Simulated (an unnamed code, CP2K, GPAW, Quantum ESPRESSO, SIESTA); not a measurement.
# SrGe3Pd (I4mm, 5 atoms in the cell) computed with different codes at matched settings

Self-consistent single point.

```
SrGe3Pd
1.0
   -2.24079     2.24079     5.14480
    2.24079    -2.24079     5.14480
    2.24079     2.24079    -5.14480
Sr Ge Pd
1 3 1
Direct
  0.99859   0.99859   0.00000
  0.39970   0.39970   0.00000
  0.75315   0.25315   0.50000
  0.25315   0.75315   0.50000
  0.64310   0.64310   0.00000
```

All programs got the same cell, k-point mesh and kind of occupations (in the unnamed code's words: kpoints.mp_grid.grid = 6 6 6; scf.occupations.method = gaussian; scf.occupations.width = 0.1 eV); potentials, basis and cutoffs are each program's usual ones.

| code | model | pressure (GPa) | largest force (eV/Å) | k-points | cutoff |
|---|---|---|---|---|---|
| unnamed code | PBEsol, PAW files made with PBE | -1.83 | 0.207 | 30 | default |
| Quantum ESPRESSO | PBEsol, PseudoDojo standard norm-conserving (PBESOL) pseudopotentials | -1.76 | 0.208 | 30 | 85 Ry |
| SIESTA | GGA PBEsol, numerical atomic orbitals TZP, PseudoDojo PBEsol standard norm-conserving potentials (rewritten from UPF to PSML) | 3.16 | 0.289 | 132 | grid 350 Ry |
| GPAW | PBEsol, GPAW PAW datasets PBEsol (made by gpaw-setup) | -1.69 | 0.217 | 30 | 550 eV |
| CP2K | PBEsol, GPW, DZVP-MOLOPT-SR-GTH basis, GTH-PBE potentials (GTH_POTENTIALS) | 1.13 | 0.433 | 112 | grid 500 Ry |

Size of the force on each atom (eV/Å): Sizes of forces hide their directions.

```
code                Sr1    Ge2    Ge3    Ge4    Pd5
----------------  -----  -----  -----  -----  -----
unnamed           0.053  0.207  0.142  0.142  0.023
Quantum ESPRESSO  0.054  0.208  0.139  0.139  0.015
SIESTA            0.240  0.289  0.149  0.149  0.233
GPAW              0.060  0.217  0.151  0.151  0.025
CP2K              0.110  0.433  0.215  0.215  0.114
```

The spread over the programs that give each value: pressure within 4.99 GPa; largest force within 0.226 eV/Å.

The starting cell comes from a database of computed structures (which also holds hypothetical and non-ambient phases and stackings), without a prior relaxation at this level. On the unnamed code's run: Spin polarisation is off.

Q: Why do the programs differ, and what cannot be compared?

A: Differences of this kind can come from the potentials, where these differ, and from what each basis and cutoff leave unconverged. The valence holds different numbers of electrons (unnamed code 70, Quantum ESPRESSO 70, SIESTA 70, GPAW 38, CP2K 40). The zero of total energies and Fermi levels follows the potentials and each program's conventions, so they are not compared here. SIESTA and CP2K use small atom-centred bases, whose incompleteness enters pressures, forces and empty levels differently from a plane-wave cutoff. The unnamed code's pressure is given at a fixed set of plane waves, as the other plane-wave codes print theirs. The programs reduce the same mesh by symmetry to different extents, which changes the work and not the result. In the pressure, SIESTA (by 4.92) and CP2K (by 2.89) lie more than 1 GPa from the median of the plane-wave programs. In the force vectors, SIESTA (by 0.256) and CP2K (by 0.224) lie more than 0.08 eV/Å from the median of the plane-wave programs.

Left out of this page: ABINIT (stopped by limits of time or memory); Elk (not drawn, or without a comparable value); FLEUR (with a known weakness of the program).

Keys are those of the unnamed code.
